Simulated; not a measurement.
**Point defects in NaCl**

The reference is a 16-atom supercell of NaCl in the rock salt structure (space group Fm-3m, No. 225; a = 5.6077 Å) at its relaxed geometry.

One neutral defect a cell, atoms relaxed at fixed cell.

All numbers come from r2SCAN/PAW, no spin-orbit coupling.

```tsv
change	pressure	largest displacement of a host atom from its site in the perfect cell
perfect supercell	0.0 GPa	–
Na on a Cl site (antisite)	1.9 GPa	0.79 Å
Cl on a Na site (antisite)	1.3 GPa	0.31 Å
Eu on a Na site	2.1 GPa	0.07 Å
Li on a Na site, symmetric start	-0.8 GPa	0.07 Å
Cl interstitial (started 2.19 Å from the nearest host atom)	4.1 GPa	0.61 Å
```

Other magnetic orders, which the real material may have, were not ruled out. The state of the 4f shell was not checked for lower solutions. The cell is small, so the values are those of an ordered compound at a high defect concentration; dilute-limit values will differ. A case with no gap was solved on a k-mesh chosen for an insulator, which is coarse for it. Defects with a symmetric start kept the site's symmetry and may sit on a saddle; the others started slightly shaken. Seeded moments were not kept for Na on a Cl site (antisite) and Li on a Na site. No Hubbard U is applied, and correlation can decide whether such a compound is a metal.
